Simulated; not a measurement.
The parent structure is AlSb in the zinc blende structure (space group F-43m, No. 216; a = 6.226 Å). Axes: x, y, z lie along the cube axes.

One thing is altered: the cell is compressed by 1.06 % along y with no lateral relaxation, atoms relaxed at fixed cell.

Levels (PAW): PBE (420 eV, no spin-orbit coupling); HSE06+SOC (420 eV, noncollinear with spin-orbit coupling).

The geometry is relaxed with PBE.

| Item | Result |
|---|---|
| PBE lowest conduction level above the VBM at special points | M 1.21 eV; N 1.23 eV; X 1.27 eV; Γ 1.32 eV |
| PBE valence-band top at Γ | 0.00, -0.05, -0.05 eV |

Problem. Predict the lowest conduction level above the VBM at special points and valence-band top at Γ from HSE06+SOC.

Solution. The lowest conduction level above the VBM at special points goes from M 1.21 eV; N 1.23 eV; X 1.27 eV; Γ 1.32 eV to M 1.54 eV; N 1.65 eV; X 1.60 eV; Γ 1.89 eV; the valence-band top at Γ (three highest Kramers pairs, from the VBM) changes from 0.00, -0.05, -0.05 eV to 0.00, -0.04, -0.74 eV.

Single points use the geometry relaxed with PBE. The hybrid gap comes from the SCF mesh plus the semilocal run's edge points and a few special points and is an upper bound. Differences between runs with and without spin-orbit coupling are approximate. With Sb present, leaving out spin-orbit coupling can change the band edges. The levels and masses belong to the bands next to the band gap. The cells carry an imposed strain or load. Whether these cells are dynamically stable was not tested. Labels are those of the standard path for the cell's own space group.
